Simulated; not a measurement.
A 95-atom cell of O vacancy + Y on the Hf site + Y on the Hf site in monoclinic HfO2, charge −1, off equilibrium (a step of a relaxation). These are PBE, PAW (plane waves to 420 eV) values and carry that method's errors. 2×2×2 shifted k-points, spin-polarised from a moment of 1 μB. The relaxation began from the geometry relaxed at the charge before, with small random moves.

```
95
Lattice="10.323 0.000 0.003 0.000 10.424 0.000 -1.800 0.000 10.552" Properties=species:S:1:pos:R:3 pbc="T T T"
Hf     1.210     0.223     1.102
Y      0.805     2.448     3.759
Hf     3.463     2.810     1.534
Hf     3.063     5.028     4.201
O     -0.090     1.555     1.876
O      1.531     3.959     5.255
O      1.916     3.993     2.506
O      2.442     1.227     2.704
O      2.804     1.335     0.104
O      4.219     3.515     3.437
O      4.676     4.314     0.785
Hf     0.396     0.164     6.464
Hf    -0.104     2.381     9.004
Hf     2.589     2.854     6.819
Hf     2.130     4.983     9.460
O     -1.323     0.898     9.738
O     -0.831     1.735     7.045
O      0.538     3.855    10.424
O      0.990     3.940     7.815
O      1.489     1.265     8.067
O      1.884     1.302     5.430
O      3.344     3.511     8.704
O      3.859     4.308     6.088
Hf     1.249     5.425     1.094
Hf     0.792     7.599     3.731
Hf     3.465     8.036     1.554
Hf     2.999    10.223     4.159
O     -0.375     6.055     4.452
O      0.040     6.879     1.815
O      1.423     9.084     5.166
O      1.879     9.155     2.527
O      2.397     6.494     2.760
O      2.826     6.536     0.121
O      4.225     8.719     3.441
O      4.673     9.527     0.801
Hf     0.351     5.432     6.377
Hf    -0.116     7.577     9.017
Hf     2.617     8.028     6.823
Hf     2.132    10.189     9.481
O     -1.315     6.081     9.739
O     -0.843     6.950     7.102
O      0.540     9.058    10.443
O      1.024     9.134     7.839
O      1.483     6.471     8.043
O      1.954     6.579     5.410
O      3.357     8.712     8.727
O      3.767     9.540     6.087
Hf     6.389     0.222     1.097
Hf     5.926     2.410     3.725
Hf     8.586     2.816     1.544
Hf     8.181     5.011     4.173
O      4.728     0.900     4.473
O      5.153     1.712     1.820
O      6.609     3.910     5.155
O      6.986     3.975     2.488
O      7.440     1.331     2.677
O      7.981     1.325     0.093
O      9.212     3.424     3.479
O      9.861     4.266     0.816
Hf     5.488     0.219     6.366
Hf     5.054     2.371     9.002
Hf     7.747     2.830     6.800
Hf     7.291     4.966     9.459
O      3.837     0.901     9.756
O      4.284     1.704     7.119
O      5.699     3.861    10.428
O      6.168     3.947     7.799
O      6.637     1.269     8.019
O      7.024     1.415     5.407
O      8.491     3.477     8.719
O      8.942     4.359     6.103
Hf     6.380     5.447     1.096
Hf     5.961     7.633     3.734
Hf     8.655     8.026     1.544
Y      8.187    10.256     4.165
O      4.768     6.130     4.489
O      5.175     6.914     1.847
O      6.558     9.065     5.208
O      7.017     9.120     2.464
O      7.534     6.483     2.753
O      7.992     6.534     0.116
O      9.457     8.666     3.370
O      9.869     9.468     0.739
Hf     5.545     5.444     6.378
Hf     5.069     7.594     9.021
Hf     7.760     8.069     6.811
Hf     7.287    10.192     9.453
O      3.842     6.112     9.745
O      4.320     6.931     7.116
O      5.703     9.077    10.428
O      6.163     9.163     7.812
O      6.660     6.475     8.037
O      7.117     6.574     5.395
O      8.508     8.709     8.708
O      9.007     9.550     6.129
```

Which atoms (counted from 1) feel the largest forces, and how much energy is released by the end of this relaxation?


```json
[
 {"atom": "O82", "Fx": "-0.16", "Fy": "0.15", "Fz": "0.15", "size (eV/Å)": "0.26"},
 {"atom": "Hf27", "Fx": "0.15", "Fy": "-0.15", "Fz": "0.15", "size (eV/Å)": "0.26"}
]
```
Relaxation lowers the energy by 0.045 eV.
